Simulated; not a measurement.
Consider BeS in the zinc blende structure (space group F-43m, No. 216; a = 4.876 Å). Axes: x, y, z lie along the cube axes.

Level of theory: plane-wave PAW DFT at the PBE level (unnamed code 420 eV), no spin-orbit coupling.

Perturbation: the cell is compressed by 2.50 % along z with no lateral relaxation; the atoms relax in the strained cell.

Q: Predict the stress tensor and what it implies for the stiffness.

A: Stress of the strained cell less that of the base (GPa, compression positive):
```
   1.67    0.00    0.00
   0.00    1.67    0.00
   0.00    0.00    4.04
```

Then −Δσ_ii/ε with ε = -0.0250 gives secant stiffness values (nonlinear terms included at this strain): C33 ≈ 162 GPa, C13 ≈ 67 GPa and C23 ≈ 67 GPa.

As a check, the harmonic strain energy −½ V₀ Δσ:ε is 4.6 meV/atom; the computed energy rise is 4.5 meV/atom.

No phonon test of stability was made.
